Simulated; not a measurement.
A periodic cell of Mo (bcc) whose third vector is tilted, so that it holds one planar fault; atoms relaxed along the normal.

```xyz
12
Lattice="2.7376 0.0000 0.0000 0.0000 4.4705 0.0000 2.5095 0.0000 15.4861" Properties=species:S:1:pos:R:3 pbc="T T T"
Mo     1.8251     2.2352     5.8099
Mo     0.9125     0.0000     4.5239
Mo     0.0000     2.2352     3.2333
Mo     1.8251     0.0000     1.9527
Mo     0.9125     2.2352     0.6578
Mo     0.0000     0.0000    14.8283
Mo     1.8251     2.2352    13.5334
Mo     0.9125     0.0000    12.2528
Mo     0.0000     2.2352    10.9623
Mo     1.8251     0.0000     9.6762
Mo     0.9125     2.2352     8.3855
Mo     0.0000     0.0000     7.1007
```

k-points: Γ-centred 15×9×3 mesh; occupations: Fermi-Dirac, 0.10 eV; spin polarisation not allowed. Scalar-relativistic, no spin-orbit coupling.

Problem. By how much is the crystal slipped, and what fault energy does the program with PBE give against the unslipped cell?

Solution. On the {112} plane the upper crystal moved by 11/12 of 1/2<111>, a shift of (2.51, 0.00) Å; the fault energy is 192 mJ/m² at the held height of the stack.
